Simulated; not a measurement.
The clean (0001) surface of hcp Os

Level of theory: PBE (plane waves to 420 eV, PAW).

Set-up: 2x2 cell of 16 atoms in four layers, 6.4 Å thick at the start (thin: gaps and levels are the slab's own); mesh 6x6x1; 0.1 eV smearing; dipole correction on; 8 atoms held, the rest free (the start was already relaxed, so none moved); symmetry of the start imposed; no spin, no spin-orbit, no U.

```
Item                                                  Value
-----------------------------  ----------------------------
work function of the top face                       5.32 eV
cost                           very roughly 90 core-seconds
```
